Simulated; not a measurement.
Effect of Si interstitial (started 1.88 Å from the nearest host atom), symmetric start on SiC

Start from a 16-atom supercell of SiC in the wurtzite structure (space group P6_3mc, No. 186; a = 3.075 Å, c = 5.048 Å) at its relaxed geometry.

Now apply this change: one Si atom is added in an open site, starting 1.88 Å from the nearest host atom, atoms relaxed at fixed cell.

All numbers come from r2SCAN, no SOC. Γ-centred 7×7×7 mesh, Fermi–Dirac width 0.01 eV.

The final site of the added atom comes out as 3 C at 1.88 Å and 6 Si at 2.24–2.34 Å.

Final structure:

```xyz
17
Lattice="6.1506 0.0000 0.0000 -3.0753 5.3266 0.0000 3.0753 5.3266 5.0482" Properties=species:S:1:pos:R:3 pbc="T T T"
Si     1.5377     0.7425    -0.0791
Si    -0.1258     3.6237    -0.0791
Si     4.6130     0.8878    -0.0285
Si     3.2011     3.6237    -0.0791
Si     3.0687     7.0983     2.6003
Si     4.6130     4.4388     2.5426
Si     0.0066     7.0983     2.6003
Si     1.5377     4.4465     2.6003
C      4.6130     6.1725     3.1738
C      6.1144     3.5720     3.1738
C      1.5377     6.2144     3.1886
C      3.1115     3.5720     3.1738
C     -0.0459     1.7490     0.6463
C     -1.5377     4.4388     0.7040
C      3.1212     1.7490     0.6463
C      1.5377     4.4918     0.6463
Si     1.5377     2.6633     1.0805
```

In so small a cell the defect repeats every few ångströms: this is an ordered compound, not a dilute defect. The defect started on the symmetric site and kept its symmetry, so it may sit on a saddle. Starting moments died away, wholly or in part, for Si interstitial (started 1.88 Å from the nearest host atom); another magnetic solution may exist. The defect cell is spin-polarised and ends with 0.0 μB.
